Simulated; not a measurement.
The parent structure is CsPbBr$_{3}$ in the cubic perovskite structure (space group Pm-3m, No. 221; a = 6.003 Å). Axes: x, y, z lie along the cube axes.

The values are results of DFT with PBE, PAW potentials and a 420 eV plane-wave cutoff, no spin-orbit coupling, not measurements.

Base values:

The hole mass comes out as 0.18 mₑ (at R) and the band gap is 1.78 eV.

One thing is altered: tensile biaxial strain of 0.60 % in the plane normal to [001], as in epitaxy on a mismatched substrate; the out-of-plane cell vector and the atoms relax.

Task: What happens to the energy relative to the base, hole mass and band gap?

Result: The energy rises by 0.4 meV/atom; the hole mass goes from 0.18 mₑ (at R) to 0.17 mₑ out of plane, 0.19 mₑ in plane (at R); the band gap grows by 0.02 eV to 1.80 eV.

With Pb present, leaving out spin-orbit coupling can change the band edges. Effective masses come from finite differences of ±0.01 Å⁻¹. Whether these cells are dynamically stable was not tested. Many cubic perovskites are stable only at high temperature; tilts and polar distortions were not tested. This is not the structure that CsPbBr3 has at room temperature and ambient pressure.
